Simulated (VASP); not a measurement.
# LiCl: stress against strain

LiCl (rock salt, Fm-3m, 16.211 Å³/atom and stress up to 0.02 GPa in the relaxed cell, cube axes along x, y and z) under a strain ε along a cube axis (axis z), the other axes held. PBEsol in VASP (plane waves, PAW), 600 eV, 10×10×10 Γ-centred mesh, Gaussian smearing 0.05 eV; ions are relaxed, or left where forces stay under 0.02 eV/Å, within the symmetry of each cell. Stress is positive for a compressed cell.

Here s stands for strain and y for stress zz.

| strain (%) | stress zz (GPa) |
|---|---|
| -3.00 | ? |
| -1.50 | 1.04 |
| -1.00 | 0.67 |
| -0.50 | 0.32 |
| 0.00 | -0.02 |
| 0.50 | -0.33 |
| 1.00 | -0.62 |
| 1.50 | -0.89 |

### Question
Using a straight line, estimate the missing y at s = -3.00 from the other rows, showing the fit.

### Answer
Means: s 0, y 0.024. About the means, the sum of products is -4.5100 and the sum of squares of s is 7.0000; the slope is their ratio. Least squares gives y = 0.024 - 0.6443·s. Residuals (row less fit): 0.050, 0.002, -0.026, -0.044, -0.032, 0.000, 0.052; standard error 0.042 (degrees of freedom: 5). The slope gives the elastic constant C11 = 64 ± 2 GPa (± standard error of the fit, which holds the terms cut off). At the withheld row, y = 0.024 - 0.6443 × (-3.0) = 1.957 GPa. The calculation gives 2.31 GPa, 0.353 GPa above the prediction (11.0 % of the range of y, the withheld row included). The row lies outside the fitted rows, so this is an extrapolation. From the scatter of the fitted rows alone, a prediction at this place has a standard error of 0.066 GPa, so the miss is 5.3 times that.

A polynomial of degree 2 through the 12 other runs of the series gives 2.28 there, so most of the miss is curvature that the fit leaves out. Rows are the converged runs of the series near zero and its far end, less any whose ions stayed unrelaxed beside relaxed ones; series whose fitted rows scatter by over a few per cent of the range, as at a crossing or softening among them, aren't shown in this form. Most that stay on the fit to the last digits aren't either.
